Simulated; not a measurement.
Structures of equal composition on the (100) surface of rock-salt TaC: Ru on all Ta sites of the second plane; Ru on all Ta sites of the top plane. The slabs share one bottom face, and each structure is named by its start. These are constructed structures in small cells; real faces may alloy, dewet or reconstruct in larger ones, and not all known structures of the face are among them. Slabs of about 11 Å with all that they carry, Fermi-Dirac smearing of 0.1 eV. Bottom of the slabs: a bare face, its two planes held. Relaxed from the named starts with such symmetry as they have, on meshes of like density; energies extrapolated to zero smearing; no spin-orbit coupling, no U. Spin-polarised runs, if any, are marked in brackets, and their order is one that fits the cell; the others ran without spin.

Host crystal: rock-salt TaC, a metal or without a clear band gap (PBE).

Calculation: r2SCAN, at the PBE geometry (plane waves to 500 eV, PAW).

Question: Order them by energy per 1x1 cell (lowest first) at the level r2SCAN, at the PBE geometry.

Answer: Ru on all Ta sites of the second plane (0.000 eV), Ru on all Ta sites of the top plane (1.029 eV)
